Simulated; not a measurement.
**(Hf,Ce)O2: Ce7HfO16**

A 24-atom cell of (Hf,Ce)O2 started in the polar orthorhombic (Pca2_1) structure, site fractions Hf 0.125, Ce 0.875, short-range order -0.14 among the nearest mixed sites of the first mixed sublattice (0 is random, a negative value favours unlike neighbours), space group Cm at the end.

Values marked by level come from PBE (plane waves to 420 eV, PAW); HSE06 (plane waves to 420 eV, PAW). Geometries and values that name no level are of the first. Spin–orbit coupling is left out; the runs are not spin-polarised; PBE gaps are too small against experiment; cerium has no Hubbard term. Its k-point mesh 4×2×4, Fermi–Dirac width 0.01 eV. HSE06 ran on meshes of its own (3×2×3); its edges and gaps are taken over the mesh and over extra points off it, mostly where PBE has its edges.

The volume per atom is 13.41 Å³. The Ce–O bonds (within 1.22 times the sum of covalent radii) is 2.367 Å on average, from 2.195 to 2.511 (56), the Hf–O bonds (within 1.22 times the sum of covalent radii) is 2.313 Å on average, from 2.079 to 2.856 (8) and the check of the structure type is not passed: over a tenth of the atoms count other neighbours than the ideal type within 1.2 times their shortest bond (scaled by covalent radii), so no mixing enthalpy is given. The PBE gap over the mesh and listed points off it comes out as 1.90 eV and the HSE06 gap (3×2×3 mesh) is 3.48 eV.

```
CELL_PARAMETERS angstrom
      5.44099    -0.02189     0.01817
     -0.04269    10.87475    -0.04683
      0.01771    -0.02318     5.44030
ATOMIC_POSITIONS crystal
  Ce 0.50409 0.37724 0.29983
  Ce 0.49648 0.87327 0.28833
  Ce 0.00528 0.37723 0.79874
  Ce 0.99370 0.87328 0.79124
  Ce 0.49897 0.12532 0.79358
  Hf 0.48725 0.62965 0.78174
  Ce 0.99933 0.12552 0.29402
  Ce 0.00032 0.62500 0.29502
  O  0.79344 0.48484 0.08801
  O  0.75065 0.99152 0.04534
  O  0.72350 0.51265 0.58969
  O  0.74403 0.00429 0.54482
  O  0.24303 0.99448 0.53770
  O  0.23625 0.49897 0.53088
  O  0.25016 0.00431 0.03864
  O  0.29515 0.51269 0.01812
  O  0.25505 0.24749 0.54972
  O  0.27016 0.74118 0.56499
  O  0.24746 0.25688 0.05076
  O  0.22701 0.75555 0.05342
  O  0.74692 0.24238 0.04155
  O  0.71732 0.73400 0.01198
  O  0.75607 0.25684 0.54205
  O  0.75840 0.75542 0.52182
```
